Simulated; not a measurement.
Defect migration in kesterite Cu2ZnSnS4: interstitial H, charge state +1. The step: several atoms move together, H the farthest; the atom moves 1.75 Å along (0.02, 0.23, -0.11) of the unit cell; the moving atom starts with neighbours Cu at 1.96; S at 1.40 Å and ends with S at 1.37; Zn at 2.19 Å. A PBE band (plane-wave PAW, one k-point at (0.250, 0.250, 0.250), 64 host sites, 90 SCF runs with any check of the saddle's order, static, no finite-size correction) gives a forward barrier of 0.38 eV. The check of the saddle point's order was inconclusive. The charge state is imposed; whether it is stable for some Fermi level was not computed. Sites that were not tried may lie lower.

Single points at the band's start and saddle point can refine it. Rough cost of one point, in units of the band's mean SCF on the same machine:

```csv
Level,Cost of one point
"PBE, a 2×2×2 k-point mesh shifted by half a step",about 4
"r2SCAN at 500 eV, one k-point at (0.250, 0.250, 0.250)",about 2
```

Task: Which of these move the barrier by more than 0.1 eV, and how far does each move it?

Result: Not one does. PBE, a 2×2×2 k-point mesh shifted by half a step: 0.00 eV; r2SCAN at 500 eV, one k-point at (0.250, 0.250, 0.250): +0.01 eV. Each functional is compared with PBE at the same k-points.

The program is a first-principles code.
